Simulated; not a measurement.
## A computed series for LiNbO3: pressure series

Take LiNbO3 (space group R-3c, No. 167) as the base.

```xyz
10
Lattice="2.6115 1.5077 4.5983 -2.6115 1.5077 4.5983 0.0000 -3.0155 4.5983" Properties=species:S:1:pos:R:3 pbc="T T T"
Li     0.0000     0.0000    10.3463
Li     0.0000     0.0000     3.4488
Nb     0.0000     0.0000     0.0000
Nb     0.0000     0.0000     6.8975
O     -0.6248     1.5077     8.0471
O      0.6248    -1.5077     5.7479
O     -0.9933    -1.2950     8.0471
O      0.9933     1.2950     5.7479
O      1.6182    -0.2128     8.0471
O     -1.6182     0.2128     5.7479
```

Cell and atoms are relaxed at each pressure.

Level of theory: PBE/PAW, scalar-relativistic without spin-orbit coupling.

Two rows of this table had their results exchanged by mistake.

```tsv
pressure	volume per atom (Å³)	shortest distance (Å)	band gap
pressure −2 GPa	11.02	2.002	2.46 eV
pressure −1 GPa	10.94	1.998	2.48 eV
pressure 0.3 GPa	10.84	1.985	2.51 eV
pressure 0.7 GPa	10.81	1.979	2.52 eV
pressure 1.5 GPa	10.75	1.971	2.54 eV
pressure 3 GPa	10.65	1.956	2.57 eV
pressure 5 GPa	10.24	1.898	2.67 eV
pressure 7.5 GPa	10.37	1.917	2.65 eV
pressure 10 GPa	10.52	1.938	2.61 eV
```

Question: Which two?

Answer: The rows for pressure 5 GPa and pressure 10 GPa: the volume has to fall steadily with pressure, so 10.52 Å³ belongs to pressure 5 GPa and 10.24 Å³ to pressure 10 GPa.

Load acts through the strain it causes; cell and atoms are relaxed under it. Stability against distortions was not tested. Competing high-pressure phases were not computed.
